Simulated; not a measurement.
Base system: AlN in the zinc blende structure (space group F-43m, No. 216; a = 4.378 Å).

Levels (PAW): PBEsol (420 eV, no SOC); HSE06 (420 eV, scalar-relativistic without spin-orbit coupling).

The geometry is relaxed with PBEsol.

| Property | Value |
|---|---|
| PBEsol lowest conduction level above the VBM at special points | X 3.19 eV; Γ 4.06 eV; U 5.04 eV |

Question: How does going to HSE06 change the lowest conduction level above the VBM at special points?

Answer: The lowest conduction level above the VBM at special points goes from X 3.19 eV; Γ 4.06 eV; U 5.04 eV to X 4.55 eV; Γ 5.49 eV; U 6.48 eV.

Single points use the geometry relaxed with PBEsol. HSE06 was sampled on its mesh, a few special points and the semilocal edge points, so its gap is an upper bound. The levels and masses belong to the bands next to the band gap. No phonon test of stability was made. This is not the structure that AlN has at room temperature and ambient pressure.
